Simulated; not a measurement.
Consider the formation energy of Sn3Ge (P-4m2) from the elements. Reaction: Ge (diamond) + 3 Sn (white tin) → Sn3Ge (P-4m2). The sign is products less reactants. The value is per atom of the solid. White tin is the form stable at room temperature; in the cold, grey tin (diamond structure) is the stable one, so a negative value here doesn't show that the compound is stable against the elements at rest.

Sn3Ge (P-4m2), 4 atoms in the cell; this is a structure built by hand that this text hasn't matched to a measured one, k-point mesh 12×12×8 on the run's own vectors.
```xyz
4
Lattice="4.5483 0.0000 0.0000 0.0000 4.5483 0.0000 0.0000 0.0000 6.4585" Properties=species:S:1:pos:R:3 pbc="T T T"
Ge     0.0000     0.0000     0.0000
Sn     2.2742     0.0000     1.5104
Sn     2.2742     2.2742     3.2293
Sn     0.0000     2.2742     4.9482
```

Ge (diamond, Fd-3m), 2 atoms in the cell, k-point mesh 10×10×10 on the run's own vectors. Conventional cell: a = b = c = 5.7599 Å, α = β = γ = 90.00°.

Sn (white tin, I4₁/amd), 2 atoms in the cell, k-point mesh 22×22×22 on the run's own vectors. Conventional cell: a = 5.9457 Å, b = 5.9457 Å, c = 3.2170 Å, α = 90.00°, β = 90.00°, γ = 90.00°.

All numbers come from an electronic-structure code, plane waves with PAW, the program's default PAW set, cutoff 420 eV. The structures are at rest with PBE; other levels are single points on them. Neutral cells; Fermi-Dirac smearing of at most 0.10 eV in the solids, energies taken to zero width. The lattices are those relaxed with PBE, so at other levels the solids can be strained, which adds to the spread. The D3(BJ) dispersion term enters only PBE+D3(BJ). Nuclei at rest; no vibrational terms. Spin-orbit coupling is left out.

Levels: PBE, PBE+D3(BJ), LDA, PBEsol, RPBE.

Q: At which levels does the right-hand side lie lower?

A: too close to call: PBE (0.00); uphill: PBE+D3(BJ) (0.07), LDA (0.05), PBEsol (0.06); downhill: RPBE (-0.03) (values in eV/atom; within 0.02 eV/atom of zero counts as too close to call). The levels shown span 0.10 eV/atom, from RPBE (-0.03) to PBE+D3(BJ) (0.07). They disagree on the sign.
